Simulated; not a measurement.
# A computed series for WO3: pressure series

The parent structure is WO3 (space group P6/mmm, No. 191; a = 7.442 Å, c = 3.826 Å).

Cell and atoms are relaxed at each pressure.

The values are results of PBE, no spin-orbit coupling, not measurements.

Candidates:
(a) pressure 0.7 GPa
(b) pressure −2 GPa
(c) pressure 7.5 GPa

For the base:

| Property | Value |
|---|---|
| Smallest direct gap | 1.39 eV |

Question: Order them by smallest direct gap, highest first.

Answer: (c) pressure 7.5 GPa (1.47 eV), (a) pressure 0.7 GPa (1.40 eV), (b) pressure −2 GPa (1.36 eV)

With W present, leaving out spin-orbit coupling can change the band edges. Load acts through the strain it causes; cell and atoms are relaxed under it. Whether these cells are dynamically stable was not tested. No other phases were tried under pressure.
